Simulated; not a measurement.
**Nb2O5, response to strain**

Take Nb₂O₅ (space group C2/m, No. 12; a cell from a computed database, its experimental status unchecked) as the base.

```
CELL_PARAMETERS angstrom
      6.43355    -1.91016     0.00000
      6.43355     1.91016     0.00000
     -0.04603     0.00000     3.95977
ATOMIC_POSITIONS crystal
  Nb 0.85338 0.85338 0.93715
  Nb 0.14662 0.14662 0.06285
  O  0.85112 0.85112 0.48679
  O  0.14888 0.14888 0.51321
  O  0.00000 0.00000 0.00000
  O  0.68484 0.68484 0.00380
  O  0.31516 0.31516 0.99620
```

Cartesian axes are those of the cell as printed.

Strains are applied to the cell and any free atomic positions relax; under biaxial strain the out-of-plane vector relaxes too.

All numbers come from plane-wave PAW DFT at the PBEsol level (unnamed code 420 eV), spin-orbit coupling left out, earlier PAW set.

Notes on the quantities. pressure: mean of the normal stresses, compression positive.

```tsv
change	gap character	pressure	width of the top valence band	volume per atom
base	indirect, L₂ → Y₂	-0.01 GPa	0.97 eV	13.90 Å³
biaxial strain −3.01 %, plane normal [001], relaxed out of plane	indirect, M₂ → Y₂	7.47 GPa	1.00 eV	13.42 Å³
biaxial strain −0.98 %, plane normal [001], relaxed out of plane	indirect, L₂ → Y₂	2.63 GPa	0.94 eV	13.73 Å³
isotropic strain −1.30 %	indirect, L₂ → Y₂	7.18 GPa	0.99 eV	13.37 Å³
isotropic strain −0.98 %	indirect, L₂ → Y₂	5.26 GPa	0.98 eV	13.50 Å³
isotropic strain −0.55 %	indirect, L₂ → Y₂	2.84 GPa	0.98 eV	13.68 Å³
uniaxial strain ε_yy = −0.19 %	indirect, L₂ → Y₂	0.32 GPa	0.97 eV	13.88 Å³
uniaxial strain ε_zz = −1.79 %	indirect, L₂ → Y₂	2.81 GPa	1.02 eV	13.65 Å³
```

No phonon test of stability was made.
